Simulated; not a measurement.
Input:

End structure of F on the 1x1 (110) surface of zinc-blende GaAs (cut with top plane As + Ga), one in a 2x1 cell, started at the site 'top Ga':

```xyz
21
Lattice="8.1256 0.0000 0.0000 0.0000 5.7457 0.0000 0.0000 0.0000 27.5000" Properties=species:S:1:pos:R:3 pbc="T T T"
As     0.0000     4.3789     9.4555
As     4.0628     4.3789     9.4555
Ga     2.0314     3.1768    10.1415
Ga     6.0942     3.1768    10.1415
As     2.0314     1.3033    11.7237
As     6.0942     1.3033    11.7237
Ga     0.0000    -0.1442    11.6457
Ga     4.0628    -0.1442    11.6457
As     0.0000     4.2232    13.7424
As     4.0628     4.2232    13.7424
Ga     2.0314     2.7587    13.7651
Ga     6.0942     2.7566    13.7630
As     2.0314     1.3346    15.7679
As     6.0942     1.2772    15.7625
Ga     0.0310    -0.1706    15.8807
Ga     4.0318    -0.1706    15.8807
As     0.0132     4.3326    18.0077
As     4.0496     4.3326    18.0077
Ga     2.0314     2.8442    17.7735
Ga     6.0942     3.1622    17.3630
F      2.0314     1.6296    19.1058
```

Set-up: 21 atoms, 8.6 Å thick at the start under the adsorbate (thin: gaps and levels are the slab's own); mesh 3x4x1; 0.01 eV smearing; dipole correction on; single point; on the structure that PBE left under its start's symmetry; spin-polarised, ending with about 0.8 μB a cell, a value that depends on the mesh; orders that need a larger cell were not tried, no spin-orbit, no U, no dispersion correction. The slab shows no gap on its mesh. The program's check for a lower electronic state was not made.

A negative adsorption energy means that the adsorbate is more stable on the surface than in its reference.

**Question.** Estimate the change of the step from the bottom to the top vacuum level, against the clean slab that r2SCAN, at the PBE geometry and the start's symmetry returns for this input.

**Answer.** 1.19 eV

**Question.** What adsorption energy against ½ F2(g) at the same level does r2SCAN, at the PBE geometry and the start's symmetry give?

**Answer.** -2.73 eV
